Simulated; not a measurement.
Cubic perovskite RbCaF3 (cubic form, which distorts at low temperature), treated with PBE-D3(BJ) (plane waves, PAW).

Numerical settings: plane-wave cutoff 520 eV, 8×8×8 k mesh, Fermi–Dirac smearing 0.01 eV, scalar-relativistic PAW data made under PBE.

Response to compression and expansion:

```csv
V (Å³/atom),P (GPa),direct gap at Γ (eV),smallest gap on the k mesh (eV)
16.869,3.58,6.978,6.873
17.228,2.25,6.875,6.756
17.587,1.06,6.775,6.644
17.946,0.00,6.679,6.538
18.304,-0.95,6.585,6.435
18.663,-1.80,6.494,6.337
19.022,-2.56,6.406,6.243
```

The fundamental gap (6.54 eV at the equilibrium volume, with added k points) lies elsewhere than Γ–Γ.

Note: the relaxation could not lower the start's symmetry, so the cell can be a saddle point above a distorted one.

Spin–orbit coupling is not included.
